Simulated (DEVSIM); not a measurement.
Structure: Mo/ZrO2/p-GaSb capacitor, at 300 K.

```
layer (left to right)  material  thickness (nm)  Na (cm⁻³)
---------------------  --------  --------------  ---------
1                          ZrO2            2.30          -
2                          GaSb             610     9.6e17
```

Metal gate on the left, work function 4.6 eV. Fixed charge at the semiconductor interface -9.9e10 cm⁻² (in units of +e); interface traps 3.2e11 cm⁻² eV⁻¹, uniform in energy, neutral level at 0.7 of the gap above the valence band.

The device is made up for the run: typed textbook-type constants, with dimensions and the other settings drawn at random. Values at 300 K; Nc and Nv go as T^1.5, mobilities as T to minus their exponent, the gap by Varshni's rule with the affinity fixed.

| parameter | ZrO2 | GaSb |
|---|---|---|
| gap (eV) | 5.7 | 0.726 |
| affinity (eV) | 2.6 | 4.06 |
| permittivity | 25 | 15.7 |
| Nc (cm⁻³) | - | 2.1e17 |
| Nv (cm⁻³) | - | 1.8e19 |
| Varshni α (eV/K) | - | 0.00042 |
| Varshni β (K) | - | 140 |

Simulated with DEVSIM: 1D Poisson equation in equilibrium, Boltzmann statistics, complete ionisation; no quantum confinement or tunnelling. Metal contacts follow the ideal Schottky-Mott rule: no Fermi-level pinning, no interface dipoles.

Base results: minimum of the low-frequency capacitance (μF/cm²) 0.473; capacitance of the dielectric stack (μF/cm²) 9.62; flat-band voltage (V) -0.11.

Problem. What follows from this one change: substrate doping 9.6e+17 → 1.9e+18 cm^-3?

Solution. minimum of the low-frequency capacitance 0.473 → 0.619 μF/cm²; capacitance of the dielectric stack little changed (9.62 μF/cm²); flat-band voltage -0.11 → -0.13 V.

Problem. What follows from this one change: gate work function 4.6 → 4.45 eV?

Solution. minimum of the low-frequency capacitance little changed (0.473 μF/cm²); capacitance of the dielectric stack little changed (9.62 μF/cm²); flat-band voltage -0.11 → -0.26 V.

Problem. What follows from this one change: fixed charge -9.9e+10 → 1.4001e+13 cm^-2?

Solution. minimum of the low-frequency capacitance little changed (0.471 μF/cm²); capacitance of the dielectric stack little changed (9.62 μF/cm²); flat-band voltage -0.11 → -0.35 V.

Problem. What follows from this one change: temperature 300 → 350 K?

Solution. minimum of the low-frequency capacitance 0.473 → 0.497 μF/cm²; capacitance of the dielectric stack little changed (9.62 μF/cm²); flat-band voltage -0.11 → -0.07 V.

Problem. What follows from this one change: ZrO2 thickness 0.0023 → 0.00092 μm?

Solution. minimum of the low-frequency capacitance 0.473 → 0.486 μF/cm²; capacitance of the dielectric stack 9.62 → 24.1 μF/cm²; flat-band voltage little changed (-0.11 V).

Problem. What follows from this one change: interface trap density 3.2e+11 → 0 cm^-2 eV^-1?

Solution. minimum of the low-frequency capacitance 0.473 → 0.427 μF/cm²; capacitance of the dielectric stack little changed (9.62 μF/cm²); flat-band voltage little changed (-0.11 V).
